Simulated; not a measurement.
## Al2Cu, element substitutions

Start from Al$_{2}$Cu (space group I4/mcm, No. 140; a = 6.0594 Å, c = 4.8739 Å).

Each row replaces one element on all its sites; cell and atoms are relaxed.

All numbers come from PBE (PAW; 420 eV plane waves; no SOC), earlier PAW set.

```tsv
variant	shortest interatomic distance	c/a ratio
base	2.437 Å	0.804
Cu → Cd	___	___
Al → Re	2.334 Å	___
Cu → As	___	1.354
```

Task: Complete the table.

Result: 
- Cu → Cd, shortest interatomic distance: 2.634 Å
- Cu → Cd, c/a ratio: 0.868
- Al → Re, c/a ratio: 0.781
- Cu → As, shortest interatomic distance: 2.729 Å

Stability against distortions was not tested. As relaxed here, Al2Cd, Re2Cu and Al2As are hypothetical phases, not in the database extracts checked. The final runs are not spin-polarised. Al2As changed shape or symmetry markedly on relaxing and may have left the parent's structure type.
